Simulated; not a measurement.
## Mg2Ge under a change: biaxial strain −0.83 %, plane normal [111], relaxed out of plane

Base system: Mg₂Ge in the anti-fluorite structure (space group Fm-3m, No. 225; a = 6.421 Å). Axes: x, y, z lie along the cube axes.

Perturbation: compressive biaxial strain of 0.83 % in the plane normal to [111], as in epitaxy on a mismatched substrate; the out-of-plane cell vector and the atoms relax.

Method: PBE (plane waves to 420 eV, PAW, without spin-orbit coupling). Settings: 9×9×9 k-points, 0.05 eV Fermi–Dirac smearing.

| quantity | base | changed | shift |
|---|---|---|---|
| space group | Fm-3m (No. 225) | R-3m (No. 166) | – |
| shortest interatomic distance | 5.254 bohr | 5.220 bohr | -0.034 bohr |
| energy relative to the base (free energy F) | 0 meV/atom | +1.1 meV/atom | +1.1 meV/atom |
| band gap | 0.17 eV | 0.12 eV | -0.040 eV |
| gap character | – | indirect, Γ → F | – |
| smallest direct gap | 0.95 eV | 0.99 eV | +0.04 eV |
| valence-band top at Γ (three highest levels, from the VBM) | 0.00, 0.00, 0.00 eV | 0.00, 0.00, -0.07 eV | – |
| valley order (the lowest conduction-band minima on the path, energy above the VBM, named in the base's zone) | X along ⟨100⟩ 0.17 eV; L along ⟨111⟩ 0.94 eV; Γ 0.95 eV | X along [010] 0.12 eV; L along [1-1-1] 0.94 eV; Γ 0.99 eV; L along [111] 1.05 eV | – |
| out-of-plane strain | – | +0.36 % | – |
| ratio −ε⊥/ε∥ | – | 0.44 | – |
| mean in-plane stress (compression positive) | – | +1.0 GPa | – |

Whether these cells are dynamically stable was not tested. The zero or small gap of Mg2Ge can change with the level of theory. Labels are those of the standard path for the cell's own space group.

The program is a first-principles code.
